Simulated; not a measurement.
Start from PtS2 in the CdI2 type structure (space group P-3m1, No. 164; layered; relaxed with 0.1 eV smearing).

```
CELL_PARAMETERS angstrom
      3.55954     0.00000     0.00000
     -1.77977     3.08266     0.00000
      0.00000     0.00000     4.38228
ATOMIC_POSITIONS crystal
  Pt 0.00000 0.00000 0.00000
  S  0.66667 0.33333 0.27136
  S  0.33333 0.66667 0.72864
```

Cartesian axes are those of the cell as printed.

Level of theory: DFT with PBEsol-D3(BJ), PAW potentials and a 420 eV plane-wave cutoff, without spin-orbit coupling.

Perturbation: the cell is compressed by 1.47 % along y with no lateral relaxation, atoms relaxed at fixed cell.

Q: Predict the stress tensor and what it implies for the stiffness.

A: Stress of the strained cell less that of the base (GPa, compression positive):
```
    1.1     0.0     0.0
    0.0     4.1    -0.6
    0.0    -0.6     0.8
```

Then −Δσ_ii/ε with ε = -0.0147 gives secant stiffness values (nonlinear terms included at this strain): C22 ≈ 276 GPa, C12 ≈ 78 GPa and C23 ≈ 52 GPa.

At this level the layers relax much too close together (c is far shorter than in real PtS2) and the cell is metallic, whereas real PtS2 is a semiconductor. The stiffness values belong to this collapsed cell and shouldn't be taken for those of the real crystal, above all C23, which couples to the layer spacing. Whether these cells are dynamically stable was not tested. The final runs are not spin-polarised.
